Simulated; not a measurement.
Base system: GaCuSe2 in the chalcopyrite structure (space group I-42d, No. 122; a = 5.570 Å, c = 11.075 Å). Axes: x, y, z lie along a, b, c of the conventional cell.

Computed with PBEsol/PAW, scalar-relativistic without spin-orbit coupling.

Now apply this change: tensor shear ε_xz = +0.80 % (engineering shear γ = 0.0160), atoms relaxed at fixed cell.

Predict the stress tensor and what it implies for the stiffness.

Stress of the strained cell less that of the base (GPa, compression positive):
```
   0.00    0.00   -0.67
   0.00    0.00    0.00
  -0.67    0.00    0.00
```

Then −Δσ/γ with γ = 2ε = 0.0160 gives relaxed-ion elastic constants: C55 ≈ 42 GPa.

No phonon test of stability was made. The final runs are not spin-polarised.
